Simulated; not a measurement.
A thermal frame of InP (zinc blende), cell In32P32, with the crystal as the starting point, held near 10 GPa, above the pressure where another phase becomes the stable one in the real material [in the run: it stayed crystalline; mean temperature 304 K (target 300 K); density 5.25 g/cm³, volume -9 % from the start crystal's], from MD with r2SCAN at 300 K. Level of theory: r2SCAN (plane waves, PAW).

```
Item                                              Result
-----------------  -------------------------------------
plane-wave cutoff                                 500 eV
k-points                                          Γ only
Fermi-Dirac width                               0.026 eV
spin               not polarised; no spin-orbit coupling
```

A check of the k-sampling: on the last frame of the same run a denser mesh moved the r2SCAN forces by 0.022 eV/Å rms, the static pressure by -0.35 GPa and the free energy by -58 meV/atom.

```
CELL_PARAMETERS angstrom
     11.38253     0.00000     0.00000
      0.00000    11.38253     0.00000
      0.00000     0.00000    11.38253
ATOMIC_POSITIONS crystal
  P  0.11453 0.13404 0.38805
  P  0.10028 0.35672 0.11975
  P  0.37754 0.11165 0.13491
  P  0.37470 0.36807 0.36452
  In 0.99444 0.99577 0.01472
  In 0.97237 0.25469 0.26165
  In 0.24040 0.00497 0.26249
  In 0.23843 0.22965 0.00608
  P  0.13262 0.09080 0.87178
  P  0.12764 0.37237 0.63618
  P  0.38265 0.12095 0.61613
  P  0.36316 0.36109 0.89705
  In 0.99504 0.99263 0.49340
  In 0.00879 0.23174 0.74880
  In 0.24993 0.98612 0.72111
  In 0.25641 0.24890 0.50706
  P  0.12269 0.59877 0.37635
  P  0.12341 0.87346 0.13909
  P  0.35910 0.62042 0.12845
  P  0.35455 0.87070 0.39163
  In 0.98395 0.49063 0.00830
  In 0.99832 0.74588 0.26899
  In 0.23805 0.47834 0.23774
  In 0.24707 0.75418 0.99521
  P  0.10499 0.62736 0.88841
  P  0.10188 0.84773 0.62982
  P  0.36308 0.60742 0.63246
  P  0.36734 0.87356 0.87251
  In 0.00801 0.49491 0.52052
  In 0.97361 0.75462 0.77556
  In 0.24155 0.49013 0.77347
  In 0.24162 0.72267 0.50834
  P  0.62690 0.10476 0.37542
  P  0.62909 0.37823 0.13240
  P  0.85767 0.12441 0.12807
  P  0.86968 0.38082 0.40269
  In 0.49525 0.98823 0.99734
  In 0.50977 0.24136 0.25061
  In 0.74534 0.98514 0.24358
  In 0.73970 0.25170 0.99194
  P  0.61649 0.11309 0.87885
  P  0.60127 0.36235 0.61199
  P  0.87052 0.11325 0.61540
  P  0.87046 0.36208 0.86261
  In 0.50864 0.99303 0.49993
  In 0.49848 0.24284 0.75935
  In 0.75595 0.00151 0.75864
  In 0.73950 0.23778 0.50081
  P  0.61195 0.63740 0.37856
  P  0.60468 0.86226 0.13577
  P  0.86498 0.61402 0.13947
  P  0.86705 0.86739 0.37635
  In 0.48711 0.49498 0.01771
  In 0.46942 0.75219 0.26158
  In 0.73991 0.50995 0.27682
  In 0.73905 0.73524 0.02180
  P  0.62424 0.60169 0.87786
  P  0.62778 0.87377 0.64268
  P  0.87823 0.62289 0.64086
  P  0.85215 0.87805 0.90460
  In 0.47831 0.50055 0.49344
  In 0.49904 0.74011 0.76029
  In 0.73686 0.48277 0.73131
  In 0.75138 0.73993 0.51400
```

**Question.** Give the forces on all atoms (eV/Å), the Kohn-Sham gap at the supercell's Γ point.

**Answer.** 
| atom | Fx Fy Fz |
|---|---|
| P1 | 0.100 0.205 -0.757 |
| P2 | 0.840 -0.554 0.448 |
| P3 | -0.245 0.470 -0.387 |
| P4 | -0.478 -0.472 -0.131 |
| In5 | 0.276 0.230 0.055 |
| In6 | 0.369 -0.511 0.157 |
| In7 | -0.055 0.126 0.281 |
| In8 | -0.161 -0.775 0.385 |
| P9 | -0.671 0.879 0.015 |
| P10 | 0.806 -1.126 0.374 |
| P11 | -0.085 -0.130 0.933 |
| P12 | 0.813 0.230 -0.741 |
| In13 | 0.572 -0.794 0.519 |
| In14 | -0.463 -0.509 0.308 |
| In15 | -0.239 -0.578 0.186 |
| In16 | -0.483 0.672 -0.534 |
| P17 | 0.027 0.725 -0.525 |
| P18 | -0.104 -0.508 -0.194 |
| P19 | -0.304 0.540 0.112 |
| P20 | -0.015 0.504 0.890 |
| In21 | -0.592 0.309 -0.973 |
| In22 | 0.543 -0.983 -1.078 |
| In23 | -0.230 -0.087 -0.051 |
| In24 | -0.930 -0.401 0.884 |
| P25 | 0.758 -0.540 0.005 |
| P26 | 0.667 0.963 -0.761 |
| P27 | 0.682 0.466 1.660 |
| P28 | 0.240 -0.077 -1.077 |
| In29 | -0.831 0.569 -0.101 |
| In30 | 0.254 0.333 0.451 |
| In31 | -0.168 0.671 0.264 |
| In32 | -0.760 0.988 -0.258 |
| P33 | 0.423 1.102 -0.937 |
| P34 | 0.234 -0.072 0.387 |
| P35 | 0.529 0.344 -0.176 |
| P36 | -0.834 0.036 -0.546 |
| In37 | -0.265 -0.038 0.809 |
| In38 | -0.086 -0.165 -0.104 |
| In39 | -0.115 -0.234 -0.075 |
| In40 | 0.014 -0.072 0.440 |
| P41 | 0.499 0.726 -0.030 |
| P42 | 0.264 0.249 0.201 |
| P43 | 0.359 0.590 1.291 |
| P44 | 0.285 0.318 -0.103 |
| In45 | -0.798 -1.549 0.658 |
| In46 | -0.966 0.388 0.082 |
| In47 | -0.106 0.015 -0.188 |
| In48 | 0.024 0.278 0.058 |
| P49 | -0.735 0.092 1.234 |
| P50 | 0.099 -0.046 -0.488 |
| P51 | 1.104 0.406 0.417 |
| P52 | -0.508 -0.010 0.383 |
| In53 | 0.755 -0.197 -0.733 |
| In54 | 0.273 -0.372 -0.369 |
| In55 | 0.388 -1.401 -0.558 |
| In56 | -0.889 -0.256 -0.807 |
| P57 | -0.225 0.477 0.369 |
| P58 | -0.308 -0.639 -0.728 |
| P59 | -0.600 -0.766 -0.597 |
| P60 | 0.287 -0.289 -0.193 |
| In61 | 1.060 0.069 -0.268 |
| In62 | -0.042 -0.443 -0.234 |
| In63 | 0.269 -0.019 0.502 |
| In64 | -0.525 0.639 -0.059 |
Kohn-Sham gap at the supercell's Γ point: 1.53 eV
